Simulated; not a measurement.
```yaml
crystal:
  lattice:
    - [4.49941, 0.00006, 0.03001]
    - [0.00009, 4.49939, -0.03178]
    - [-1.28998, -0.96895, 30.59411]
  atoms:
    - { symbol: Mg, position: [0.52017, 0.97406, 0.08442] }
    - { symbol: Mg, position: [0.02399, 0.47464, 0.08474] }
    - { symbol: Mg, position: [0.56997, 0.03093, 0.29345] }
    - { symbol: Mg, position: [0.07014, 0.53092, 0.29344] }
    - { symbol: Mg, position: [0.04492, 0.50332, 0.18943] }
    - { symbol: Mg, position: [0.54552, 0.00335, 0.18938] }
    - { symbol: Mg, position: [0.62188, 0.08565, 0.50124] }
    - { symbol: Mg, position: [0.11828, 0.58240, 0.50107] }
    - { symbol: Mg, position: [0.09402, 0.55855, 0.39754] }
    - { symbol: Mg, position: [0.59449, 0.05836, 0.39748] }
    - { symbol: Si, position: [0.03290, 0.98986, 0.13851] }
    - { symbol: Si, position: [0.51288, 0.46148, 0.03826] }
    - { symbol: Si, position: [0.08247, 0.04497, 0.34642] }
    - { symbol: Si, position: [0.55757, 0.51735, 0.24241] }
    - { symbol: Si, position: [0.13270, 0.09631, 0.55049] }
    - { symbol: Si, position: [0.60598, 0.57273, 0.45053] }
    - { symbol: N, position: [0.16283, 0.59540, 0.68005] }
    - { symbol: N, position: [0.70520, 0.12970, 0.67905] }
    - { symbol: N, position: [0.66161, 0.59340, 0.60473] }
    - { symbol: N, position: [0.12636, 0.12454, 0.61035] }
    - { symbol: N, position: [0.18677, 0.63475, 0.82268] }
    - { symbol: N, position: [0.72455, 0.16220, 0.81987] }
    - { symbol: N, position: [0.70834, 0.62162, 0.74996] }
    - { symbol: N, position: [0.17125, 0.15125, 0.75055] }
    - { symbol: N, position: [0.20853, 0.70954, 0.96480] }
    - { symbol: N, position: [0.75439, 0.16724, 0.96281] }
    - { symbol: N, position: [0.74694, 0.64784, 0.89344] }
    - { symbol: N, position: [0.20193, 0.18511, 0.89273] }
    - { symbol: Nb, position: [0.65992, 0.63147, 0.67653] }
    - { symbol: Nb, position: [0.20807, 0.09078, 0.68023] }
    - { symbol: Nb, position: [0.17224, 0.62650, 0.60941] }
    - { symbol: Nb, position: [0.62659, 0.08592, 0.60952] }
    - { symbol: Nb, position: [0.67983, 0.66503, 0.82187] }
    - { symbol: Nb, position: [0.23074, 0.13189, 0.82167] }
    - { symbol: Nb, position: [0.20981, 0.65809, 0.75220] }
    - { symbol: Nb, position: [0.66534, 0.11425, 0.74924] }
    - { symbol: Nb, position: [0.71409, 0.69075, 0.96382] }
    - { symbol: Nb, position: [0.25469, 0.19419, 0.96311] }
    - { symbol: Nb, position: [0.24555, 0.69067, 0.89493] }
    - { symbol: Nb, position: [0.70137, 0.14043, 0.89212] }
```

The first 16 atoms are the substrate (Mg2Si), the rest the film (NbN-rs).

Computed with PBE (plane waves to 420 eV, PAW). No spin–orbit coupling; the runs are not spin-polarised; PBE gaps are too small against experiment. Its k-point mesh 6×6×1, Fermi–Dirac width 0.05 eV.

**Question.** Describe the bonding at the interfaces and give the barriers.

**Answer.** A periodic stack without vacuum, rock-salt NbN (0 0 1) on antifluorite Mg2Si (0 0 1) (film strained to the substrate, started from cuts of the bulks and a machine-learned relaxation; slabs Mg10Si6 and N12Nb12, which can lie off the formulas): substrate slab Mg10Si6, film N12Nb12, surface cells [[1, 0], [1, 1]] and [[0, -1], [2, 1]], film strained by +1.8 and +1.8 %, outermost planes Si/Si and NNb/NNb as cut, which need not be the usual terminations and can put a slab off its formula.
| Quantity | Value |
|---|---|
| interface area | 20.2 Å² |
| period | 30.59 Å |
| heights between the nearest atoms of the two slabs at the two interfaces | 1.66 and 2.25 Å |
| Nb–Si contacts across the interfaces within 1.22 times the sum of covalent radii | 6, mean 2.84 Å |
| Mg–Nb contacts across the interfaces within 1.22 times the sum of covalent radii | 2, mean 3.32 Å |
| N–Si contacts across the interfaces within 1.22 times the sum of covalent radii | 1, mean 1.83 Å |
| hole barrier (PBE, at the middle of a substrate layer that carries a field) | 0.16 eV |
| electron barrier (PBE, at the middle of a substrate layer that carries a field) | 0.06 eV |
| slope of the mean potential energy in the substrate | -4.0 MV/cm × e |

Across the thin substrate slab this slope shifts the bands by more than both barriers together. The two barriers are therefore mid-slab level positions against the Fermi level, not the Schottky barriers of either interface, which differ in structure.
